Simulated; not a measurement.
ScCl3 (R-3, No. 148)

Method: r²SCAN (PAW).

Run with plane-wave cutoff 500 eV, 8×8×8 k mesh, Fermi–Dirac smearing 0.05 eV, scalar-relativistic PAW data made under PBE.

Cell: relaxed at this level.

```
Property                                              Value
------------------------------  ---------------------------
equilibrium volume per atom                   27.15 Å³/atom
equilibrium lattice constant a                      6.412 Å
c axis length                                      18.301 Å
band gap                        4.25 eV (on the SCF k mesh)
```

Note: the cell has widely spaced layers and the level no dispersion term, so their spacing and the moduli can rest on weak binding.

Static lattice: no zero-point or thermal effects.
